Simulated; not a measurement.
A relaxation of the atoms of IrO2 (rutile, P4_2/mnm, lowered to Cmm2 at the start by one displaced Ir atom; 6 atoms in the cell) with the program.

Level of theory: PBE (plane waves, PAW).

The change in words: one atom moved by 0.15 angstrom; relax: default → atoms; relax.f_tol: default → 0.05 eV/Å. Reference geometry:
```
CELL_PARAMETERS angstrom
      4.52250     0.00000     0.00000
      0.00000     4.52250     0.00000
      0.00000     0.00000     3.16575
ATOMIC_POSITIONS crystal
  Ir 0.00000 0.00000 0.00000
  Ir 0.50000 0.50000 0.50000
  O  0.30800 0.30800 0.00000
  O  0.80800 0.19200 0.50000
  O  0.19200 0.80800 0.50000
  O  0.69200 0.69200 0.00000
```

Reference input (self-consistent single point, DFT, PBE, plane waves, default PAW files): basis.ecutwfc = 420 eV; kpoints.mp_grid.grid = 7 7 10; hamiltonian.xc = pbe; hamiltonian.pseudopotentials = {kind: paw} (the program's default PAW files); scf.occupations.method = fermi_dirac; scf.occupations.width = 0.1 eV. This run's input differs from it in these lines:

```diff
@@ -6,3 +6,3 @@
   atoms:
-    - { symbol: Ir, position: [0.00000000, 0.00000000, 0.00000000] }
+    - { symbol: Ir, position: [0.00000000, 0.00000000, 0.04738200] }
     - { symbol: Ir, position: [0.50000000, 0.50000000, 0.50000000] }
@@ -21,2 +21,4 @@
   occupations: { method: fermi_dirac, width: 0.1 }
+relax:
+  f_tol: 0.05
 output:
```

Output, abridged:

```
   [... SCF lines of the steps left out ...]
relax step   1: F+E_penalty+E_count = -26134.86272357 eV  Δ(F+E_penalty+E_count) = +0.000e0 eV  max|allowed force component| = 5.873e0 eV/Å  Δτ_max = 0.0000 Å  (6 SCF iters, dr2 threshold 6.25e-5 eV, accepted)
relax step   2: F+E_penalty+E_count = -26135.23885334 eV  Δ(F+E_penalty+E_count) = -3.761e-1 eV  max|allowed force component| = 1.927e0 eV/Å  Δτ_max = 0.0866 Å  (6 SCF iters, dr2 threshold 1.00e-4 eV, accepted)
relax step   3: F+E_penalty+E_count = -26135.29706827 eV  Δ(F+E_penalty+E_count) = -5.821e-2 eV  max|allowed force component| = 1.941e-2 eV/Å  Δτ_max = 0.0382 Å  (5 SCF iters, dr2 threshold 1.00e-4 eV, accepted)
relax step   4: F+E_penalty+E_count = -26135.29706865 eV  Δ(F+E_penalty+E_count) = -3.794e-7 eV  max|allowed force component| = 1.953e-2 eV/Å  Δτ_max = 0.0000 Å  (3 SCF iters, accepted)
the relaxation is at rest under the 4 symmetry operations that the run kept from its start: a minimum is not shown …
Stability not checked: this state was not tested for a lower state beside it, because too few of the mixer's solves of this state at the end of the SCF gave a …
Free energy (F): -26135.297069 eV
Internal energy: -26135.198497 eV  (E = F + TS)
E sigma→0 (E₀):  -26135.247783 eV
Entropy (-TS):   -0.098572 eV (-16.429 meV/atom)
Fermi energy:    14.228053 eV
--- Forces (eV/Å), atoms counted from 1 ---
  atom   1  Ir     0.00000000     0.00000000     0.00329499
   [... lines left out ...]
    - { symbol: Ir, position: [0.5, 0.5, 0.5078267932472954] }
    - { symbol: O, position: [0.30802256383713994, 0.30802256383713994, 0.007783287301321258] }
    - { symbol: O, position: [0.8079861192311302, 0.19201388076886994, 0.5080182298774276] }
    - { symbol: O, position: [0.19201388076886994, 0.8079861192311302, 0.5080182298774276] }
    - { symbol: O, position: [0.69197743616286, 0.69197743616286, 0.007783287301321259] }
```

The run converged.  The full log also holds: “iter 5 did not close the SCF: its close was put off for the readings that it lacked (scf_convergence_deferred on its scf_iter line)”.

Summary of the result:
- Free energy E − TS (on the zero of these files): -26135.2971 eV
- Fermi level (on the code's own zero): 14.23 eV
- Pressure: 2.37 GPa
- Largest force (vector length): 0.029 eV/Å
- Relaxation steps: 4

The starting cell has typed, rounded lattice constants, without a prior relaxation at this level. Its lattice was rescaled by up to half a per cent. For this run, on top of that: one atom moved by 0.15 angstrom. Spin polarisation is off. The relaxation keeps the symmetry of its start, so its end need not be a minimum. The program's pressure includes its estimate of the finite-basis (Pulay) stress. Without the estimate this run gives 1.61 GPa.

Cost on one core of a shared machine: roughly 50 s.

Keys are those of the program.
